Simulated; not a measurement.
Take MgB2 (space group P6/mmm, No. 191; a = 3.0753 Å, c = 3.5248 Å; relaxed with 0.1 eV smearing) as the base. Axes: x lies along a and z along c of the hexagonal cell.

The values are results of Kohn–Sham DFT with the PBE functional, run with PAW and 420 eV plane waves, spin-orbit coupling left out, not measurements.

Strains are applied to the cell and any free atomic positions relax.

One change was made to it. Results:

The shortest interatomic distance grows by 0.0038 Å (1.776 Å → 1.779 Å); the energy increases by 1.3 meV/atom; the pressure (mean of the normal stresses, compression positive) goes from zero to -1.7 GPa.

Task: Which of these changes matches the shifts?
A) uniaxial strain ε_xx = −1.50 %
B) uniaxial strain ε_xx = −0.50 %
C) uniaxial strain ε_xx = +1.00 %
D) uniaxial strain ε_xx = +1.50 %
E) uniaxial strain ε_xx = +0.50 %

Result: C, uniaxial strain ε_xx = +1.00 %. For comparison, the pressure in the other runs: uniaxial strain ε_xx = −1.50 % gives 2.7 GPa; uniaxial strain ε_xx = −0.50 % gives 0.9 GPa; uniaxial strain ε_xx = +0.50 % gives -0.8 GPa; uniaxial strain ε_xx = +1.50 % gives -2.5 GPa.

No phonon test of stability was made. The final runs are not spin-polarised.
